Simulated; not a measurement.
Consider the following.

```
C
1.0
    0.00000     1.76753     1.76753
    1.76753     0.00000     1.76753
    1.76753     1.76753     0.00000
C
2
Direct
  0.00000   0.00000   0.00000
  0.25000   0.25000   0.25000
```

The numbers are results of r2SCAN, finite-displacement electron-phonon coupling, linearised Boltzmann equation (plane waves, PAW, scalar-relativistic), not measurements. Condition of this run: hydrostatic pressure 10 GPa (the target of the relaxation). Geometry: relaxed with this functional, without spin-orbit coupling, then loaded as said.

Task: What phonon-limited electron drift mobility does this give at 300 K?

Result: 1760 cm²/(V·s).

Scattering by harmonic phonons alone: no impurities, screening or carrier-carrier scattering, bands fixed at 0 K. Halving the divisions of the fine mesh moves the value from 1764 to 1794 cm²/(V·s). The mesh was bound by memory.
